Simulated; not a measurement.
## Worked sum: formation energy of MoN (rock salt, Fm-3m) from the elements

Subject: the formation energy of MoN (rock salt, Fm-3m) from the elements. Reaction: Mo (bcc) + 1/2 N2 (gas) → MoN (rock salt). A negative value means that the right-hand side lies lower. The value is per atom of the solid.

MoN (rock salt, Fm-3m), 2 atoms in the cell; this is a structure built by hand and held cubic by symmetry, in which stoichiometric MoN is unstable against distortion (its stable form is hexagonal); metallic (partly filled levels) with PBE; spin state with PBE: run without spin. Conventional cell: a = 4.3354 Å, b = 4.3354 Å, c = 4.3354 Å, α = 90.00°, β = 90.00°, γ = 90.00°.

The program with PAW potentials; structures come from PBE relaxations, nuclei static, no net charge. The program runs with its default PAW set. A dispersion term (D3(BJ), or D4 for r2SCAN) was computed beside these levels and is taken off wherever the name lacks it. No Hubbard U is applied.

Total energies of the cells in eV, at zero smearing width. They compare only within one column; the weights balance every element.

| cell | atoms | weight | PBE |
|---|---|---|---|
| MoN (rock salt) | 2 | +2 | -5340.05004 |
| Mo (bcc) | 1 | −2 | -4956.02195 |
| N2 (gas) | 2 | −1 | -768.02626 |

PBE: 2 × (-5340.05004) − 2 × (-4956.02195) − (-768.02626) = -0.030 eV; dividing by 4 atoms gives -0.01 eV/atom.

What follows from the PBE value: A formula unit of MoN has 2 atoms, so the rock-salt form (not the more stable hexagonal one) forms with -0.0075 × 2 = -0.015 eV, or -1.4 kJ/mol at 96.485 kJ/mol per eV.
